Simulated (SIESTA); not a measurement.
**SIESTA on YGa2Ni3 (P1, 18 atoms in the cell)**

The first run did not converge. Several remedies were tried. Method: DFT, GGA PBEsol, numerical atomic orbitals DZP, PseudoDojo PBEsol standard norm-conserving potentials (rewritten from UPF to PSML).

The input file:

```
# files in the folder: Y.psml Ga.psml Ni.psml (PseudoDojo PBEsol standard)
SystemName  YGa2Ni3
SystemLabel YGa2Ni3

NumberOfAtoms                18
NumberOfSpecies              3
%block ChemicalSpeciesLabel
  1 39 Y
  2 31 Ga
  3 28 Ni
%endblock ChemicalSpeciesLabel
LatticeConstant              1.0 Ang
%block LatticeVectors
     8.855290000    0.000000000    0.000000000
    -4.427645000    7.668906000    0.000000000
     0.000000000    0.000000000    3.882670000
%endblock LatticeVectors
AtomicCoordinatesFormat      ScaledCartesian
%block AtomicCoordinatesAndAtomicSpecies
    -0.010595354   -0.018566421   -0.027869805  1
     0.007695247    5.121126711    1.959276818  1
     4.417842194    2.578332211    1.942387204  1
     1.320323739    2.490891344    1.954617614  2
     3.133510781    5.218069352    1.954268174  2
    -1.428012921    2.430291649    1.950498101  2
    -3.021345250    5.306208088    1.894607067  2
     5.977798936    0.034080618    1.976772129  2
     2.822929195   -0.012109203    2.011390015  2
     0.000270086    2.719248358    0.016598414  3
     4.477442723    4.910653586   -0.006569478  3
     6.379997352    1.349482051    0.031305968  3
    -1.976301484    6.328342887   -0.015251128  3
     2.068033433    6.263740023   -0.008654471  3
     2.387961778    1.350525022   -0.021478930  3
     4.503393151    0.014218152    0.019541478  3
     2.146199078    3.777634075   -0.059195187  3
    -2.213632111    3.820181166   -0.041571748  3
%endblock AtomicCoordinatesAndAtomicSpecies

XC.functional                GGA
XC.authors                   PBEsol
PAO.BasisSize                DZP
PAO.EnergyShift              0.005 Ry
MeshCutoff                   400 Ry
%block kgrid.MonkhorstPack
    3   0   0  0.0
    0   3   0  0.0
    0   0   5  0.0
%endblock kgrid.MonkhorstPack
OccupationFunction           FD
ElectronicTemperature        1160.45 K

MaxSCFIterations             150
SCF.Mixer.Method             Broyden
SCF.Mixer.Weight             0.2
SCF.Mixer.History            6
SCF.DM.Tolerance             1.0E-04
Diag.ParallelOverK           true
WriteForces                  true
```

The program printed (abridged):

```
        iscf     Eharris(eV)        E_KS(eV)     FreeEng(eV)     dDmax    Ef(eV) dHmax(eV)
   scf:    1   -56554.556672   -56776.663942   -56777.039968  2.909418 -3.943123 26.369610
   scf:    2   -56669.782406   -56815.514352   -56815.732105  1.421736 -5.601348 21.273970
   scf:    3   -56862.009906   -56850.273309   -56850.549702  0.331124 -5.135193  3.372232
   scf:    4   -56851.578520   -56851.631742   -56851.906788  0.056939 -5.067570  2.762893
   scf:    5   -56852.133393   -56852.190505   -56852.472809  0.043845 -5.061345  1.610724
   [... 141 lines left out ...]
   scf:  147   -56852.558490   -56852.558491   -56852.855841  0.000022 -5.145897  0.001862
   scf:  148   -56852.558490   -56852.558490   -56852.855841  0.000025 -5.145897  0.001689
   scf:  149   -56852.558491   -56852.558491   -56852.855841  0.000020 -5.145897  0.001408
   scf:  150   -56852.558490   -56852.558491   -56852.855841  0.000017 -5.145897  0.001278
SCF_NOT_CONV: SCF did not converge in maximum number of steps (required).
SCF_NOT_CONV: SCF did not converge in maximum number of steps (required).
Geom step, scf iteration, dDmax, dHmax:    0   150      0.000017     0.000094
Geom step, scf iteration, dDmax, dHmax:    0   150      0.000017     0.000094

ABNORMAL_TERMINATION
ABNORMAL_TERMINATION
Stopping Program from Node:    0
Stopping Program from Node:    0
```

**Question.** Which changes of the SCF settings fix it?

**Answer.** Other changes may work too. Of those tried, two separate ones converged: (1) SCF.Mixer.Weight: 0.2 → 0.05, still with Broyden mixing; (2) SCF.Mixer.Method: Broyden → Pulay with SCF.Mixer.Weight: 0.2 → 0.1 (SCF.Mix: Hamiltonian is already the default). Both also had MaxSCFIterations raised to 300, but needed only 22 and 20 iterations. The other three runs were stopped by a time limit, so they don't show whether those changes would have converged. The energies below are electronic free energies (FreeEng in the log, not E_KS), per atom.

```json
[
 {"change": "MaxSCFIterations: 150 → 300; SCF.Mixer.Weight: 0.2 → 0.01", "ending": "time limit", "iterations": "57", "energy (eV/atom)": "–", "net moment (μB/atom)": "–"},
 {"change": "MaxSCFIterations: 150 → 300; SCF.Mixer.History: 6 → 2", "ending": "time limit", "iterations": "84", "energy (eV/atom)": "–", "net moment (μB/atom)": "–"},
 {"change": "MaxSCFIterations: 150 → 300; SCF.Mixer.Weight: 0.2 → 0.05", "ending": "converged", "iterations": "22", "energy (eV/atom)": "-3158.4920", "net moment (μB/atom)": "–"},
 {"change": "MaxSCFIterations: 150 → 300; SCF.Mixer.Method: Broyden → Pulay; SCF.Mixer.Weight: 0.2 → 0.1; SCF.Mix: default → Hamiltonian", "ending": "converged", "iterations": "20", "energy (eV/atom)": "-3158.4920", "net moment (μB/atom)": "–"},
 {"change": "ElectronicTemperature: 1160.45 K → 2320.9 K", "ending": "time limit", "iterations": "65", "energy (eV/atom)": "–", "net moment (μB/atom)": "–"}
]
```

The starting cell comes from a database of computed structures (which also holds hypothetical and non-ambient phases and stackings), without a prior relaxation at this level. Its atoms were displaced at random from the sites of space group no. 191.
